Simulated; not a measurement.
Results of LDA (plane waves, PAW) for rock-salt LaN.

Settings: plane-wave cutoff 520 eV, 18×18×18 k mesh, Fermi–Dirac smearing 0.05 eV, scalar-relativistic PAW data made under PBE.

Cell (relaxed at this level):

LaN is taken in the cubic space group Fm-3m (No. 225), the rock salt structure, Pearson symbol cF8. Conventional cell: a = b = c = 5.2156 Å, α = β = γ = 90.00°. La on 4a sees 6 N at 2.608 Å (octahedral). N on 4b sees 6 La at 2.608 Å (octahedral). (Neighbours: up to the widest gap in distance over summed covalent radii, below 1.35, at either atom; cation-cation and far metal-metal contacts left out.)
(The calculation used a cell of 2 atoms; values per cell refer to that cell.)

**Question.** Predict the bulk modulus.

**Answer.** 
* **bulk modulus**: 135 GPa

The run finds no gap.

Note: the bulk modulus is −V dP/dV from two relaxed cells at ±2 % in volume.

Spin–orbit coupling is not included; it can open a gap where bands touch, and shift volumes and moduli.

Computed values are for the static lattice.

Cost on a shared machine: about 40 core-seconds (a rough figure).
